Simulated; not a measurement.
Step 1 of the relaxation of B on the Si site + Si interstitial in silicon, charge +1: positions (Å) and forces (eV/Å). All values below come from PBE, PAW (plane waves to 420 eV). 2×2×2 shifted k-points, no spin polarisation. The relaxation began from host sites, with small random moves. Other starts of this defect can end lower.

```
65
Lattice="10.9400 0.0000 0.0000 0.0000 10.9400 0.0000 0.0000 0.0000 10.9400" Properties=species:S:1:pos:R:3:forces:R:3 pbc="T T T"
B     -0.0294     0.0501     0.0150   -0.2389   -0.4470   -0.5685
Si     0.0073     2.7310     2.7385   -0.0164    0.1054   -0.1293
Si     1.3500     1.4028     1.3222   -0.8350   -1.5041   -0.4333
Si     1.3714     4.0966     4.1080   -0.0893    0.1450   -0.0882
Si     2.7426    -0.0023     2.7393   -0.2546    0.2675   -0.3539
Si     2.7345     2.7390    -0.0080    0.0875    0.1571   -0.0501
Si     4.1095     1.3629     4.1058   -0.0878    0.0929    0.0059
Si     4.1084     4.1049     1.3739   -0.0126   -0.1003   -0.0422
Si     0.0085     0.0030     5.4707   -0.1343   -0.0029    0.0620
Si     0.0004     2.7323     8.2136    0.1996    0.2579   -0.5250
Si     1.3690     1.3629     6.8451   -0.0474    0.1235   -0.0797
Si     1.3603     4.1048     9.5677    0.0849   -0.0062    0.0478
Si     2.7316     0.0050     8.1983    0.0778   -0.0436   -0.0219
Si     2.7290     2.7405     5.4662    0.1047   -0.1559    0.0717
Si     4.0951     1.3644     9.5684    0.0800    0.0927   -0.0342
Si     4.0936     4.1035     6.8384    0.0605   -0.0295   -0.0338
Si    -0.0027     5.4707    -0.0086    0.0496   -0.0801    0.1870
Si    -0.0051     8.1976     2.7359   -0.0576    0.1037   -0.2624
Si     1.3658     6.8289     1.3654   -0.0115    0.1119   -0.0160
Si     1.3627     9.5801     4.1020    0.0536   -0.1070   -0.0812
Si     2.7350     5.4659     2.7270    0.0121   -0.0083    0.1412
Si     2.7376     8.1989    -0.0061    0.0992   -0.1944    0.2913
Si     4.1059     6.8308     4.1074   -0.0569   -0.0709   -0.0665
Si     4.1087     9.5664     1.3652   -0.0640    0.0037    0.0476
Si    -0.0089     5.4711     5.4710    0.1891   -0.0508    0.0317
Si     0.0003     8.1578     8.1680    0.2427    0.0041    0.1488
Si     1.3727     6.8447     6.8390    0.2995   -0.6035   -0.4254
Si     1.4217     9.5470     9.5690   -1.2647    1.0201    0.6365
Si     2.7355     5.4702     8.2140   -0.0702   -0.0082   -0.1254
Si     2.7329     8.1970     5.4665    0.0281    0.1865   -0.0245
Si     4.0948     6.8372     9.5678    0.1486    0.0370    0.0744
Si     4.0988     9.5803     6.8351    0.0664   -0.0573   -0.0478
Si     5.4635     0.0061     0.0013    0.0557   -0.0323   -0.0615
Si     5.4741     2.7301     2.7414    0.0106    0.0395   -0.0800
Si     6.8430     1.3655     1.3607   -0.0458    0.0573    0.0573
Si     6.8417     4.1095     4.0988   -0.0862   -0.0825   -0.0217
Si     8.1998    -0.0039     2.7288    0.0178    0.0702   -0.0390
Si     8.2084     2.7424     0.0038   -0.1262   -0.0397   -0.1324
Si     9.5797     1.3729     4.1021   -0.0350   -0.1546   -0.0753
Si     9.5748     4.0990     1.3595    0.0697    0.0325    0.1668
Si     5.4748     0.0075     5.4714    0.0298   -0.1298   -0.0184
Si     5.4763     2.7393     8.2002   -0.1110   -0.0663    0.0368
Si     6.8464     1.3672     6.8363   -0.2459    0.1306   -0.1366
Si     6.8372     4.1075     9.5651   -0.0459   -0.0397    0.1814
Si     8.1698    -0.0311     8.2424    0.3008    1.0859   -1.2918
Si     8.2026     2.7325     5.4617    0.0756    0.0494    0.0422
Si     9.5957     1.4191     9.5524    0.4621   -1.1915    1.3459
Si     9.5651     4.1062     6.8339    0.1419   -0.1437    0.0259
Si     5.4640     5.4762    -0.0026    0.0560   -0.0602   -0.0671
Si     5.4689     8.2032     2.7437    0.0162   -0.0426   -0.0947
Si     6.8415     6.8298     1.3700   -0.3469   -0.1259    0.2567
Si     6.8402     9.5705     4.0941   -0.0733    0.1142    0.0955
Si     8.2139     5.4704     2.7336    0.0771   -0.0326   -0.0342
Si     8.1683     8.2506     0.0132   -0.9017   -1.4373    0.1757
Si     9.5790     6.8319     4.1053   -0.1042    0.0897   -0.0238
Si     9.5340     9.5651     1.3220    1.5584    1.3082    0.3646
Si     5.4718     5.4614     5.4719    0.0087    0.0755    0.0537
Si     5.4741     8.1999     8.1988   -0.2883   -0.1484   -0.2198
Si     6.8458     6.8410     6.8374   -0.0351   -0.0872   -0.0612
Si     6.8224     9.5835     9.5155   -1.0262   -0.2213    0.7966
Si     8.2075     5.4614     8.2060   -0.3590   -0.1397   -0.2857
Si     8.2040     8.2128     5.4656   -0.2412   -0.4003   -0.3166
Si     9.5403     6.7878     9.5630    0.2058    0.1419    0.2142
Si     9.5578     9.5259     6.8026    0.1723    0.5630   -0.0373
Si    -1.3769    -1.3767    -1.3090    2.1707    1.5787    0.8470
```

The cell's energy here lies 1.47 eV above the relaxed end, reached after 7 steps.
